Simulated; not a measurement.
## Zone-centre phonon calculation of Sr₃Bi₂ (Pm-3m, 5 atoms in the cell) at several settings

```
Sr3Bi2
1.0
    6.10004     0.00000     0.00000
    0.00000     6.10004     0.00000
    0.00000     0.00000     6.10004
Sr Bi
3 2
Direct
  0.00000   0.50000   0.50000
  0.50000   0.00000   0.50000
  0.50000   0.50000   0.00000
  0.00000   0.00000   0.00000
  0.50000   0.50000   0.50000
```

Base: LDA (PW92), default PAW files made with PBE. Its settings: basis.ecutwfc = 420 eV; kpoints.mp_grid.grid = 6 6 6; hamiltonian.xc = lda; hamiltonian.pseudopotentials = {kind: paw} (the program's default PAW files); scf.occupations.method = gaussian; scf.occupations.width = 0.05 eV. Starting volume 45.40 Å³ per atom.

Each line gives the change from the base single point and the result:

- scf.convergence.dr2_threshold: default (1e-07 eV) → 0.0001 eV (the self-consistency cycle still went on to about 3e-07 eV, so this does not test a density converged only to 0.0001 eV); phonons.method: default → dfpt: zone-centre frequencies (cm⁻¹; negative means imaginary) -59, -59, -59, -37, -37, -37, 0, 0, 0, 44, 44, 44, 194, 194, 194.
- phonons.method: default → dfpt (the default scf.convergence.dr2_threshold is then 1e-11 eV): zone-centre frequencies (cm⁻¹; negative means imaginary) -59, -59, -59, -37, -37, -37, 0, 0, 0, 44, 44, 44, 194, 194, 194.

The starting cell comes from a database of computed structures (which also holds hypothetical and non-ambient phases and stackings), without a prior relaxation at this level. Its lattice was rescaled by a random factor within 2.5 % of one.

Frequencies belong to this unrelaxed cell, which has no band gap at this level. The imaginary modes show that the cubic structure is not a minimum at this volume.

Left out of this page: 1 run of the series outside the window shown, repeating another row's setting, or not comparable.

Keys are those of the program.
